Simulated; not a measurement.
A structure of MoTe2 on MoTe2 on MoTe2 on MoTe2 on MoTe2 (MoTe2 trigonal-prismatic (1H); facing Te atop Te, which symmetry holds and which is mostly a maximum against sliding) off equilibrium:

```xyz
15
Lattice="3.5036 0.0000 0.0000 -1.7518 3.0342 0.0000 0.0000 0.0000 48.5000" Properties=species:S:1:pos:R:3 pbc="T T T"
Te     1.7518     1.0114     9.0000
Mo     0.0000     2.0228    10.8100
Te     1.7518     1.0114    12.6200
Te     1.7518     1.0114    15.7200
Mo     0.0000     2.0228    17.5300
Te     1.7518     1.0114    19.3400
Te     1.7518     1.0114    22.4400
Mo     0.0000     2.0228    24.2500
Te     1.7518     1.0114    26.0600
Te     1.7518     1.0114    29.1600
Mo     0.0000     2.0228    30.9700
Te     1.7518     1.0114    32.7800
Te     1.7518     1.0114    35.8800
Mo     0.0000     2.0228    37.6900
Te     1.7518     1.0114    39.5000
```

Computed with PBE+D3(BJ) (plane waves to 420 eV, PAW). Spin–orbit coupling is left out; the runs are not spin-polarised. Its k-point mesh 9×9×1, Fermi–Dirac width 0.01 eV. A dipole correction is on.

What forces act on the atoms (eV/Å, in the order given)?


```tsv
atom	Fx	Fy	Fz
Te1	0.000	0.000	-0.089
Mo2	0.000	0.000	-0.233
Te3	0.000	0.000	-1.338
Te4	0.000	0.000	1.356
Mo5	0.000	0.000	0.008
Te6	0.000	0.000	-1.346
Te7	0.000	0.000	1.345
Mo8	0.000	0.000	0.000
Te9	0.000	0.000	-1.345
Te10	0.000	0.000	1.346
Mo11	0.000	0.000	-0.008
Te12	0.000	0.000	-1.356
Te13	0.000	0.000	1.338
Mo14	0.000	0.000	0.233
Te15	0.000	0.000	0.089
```
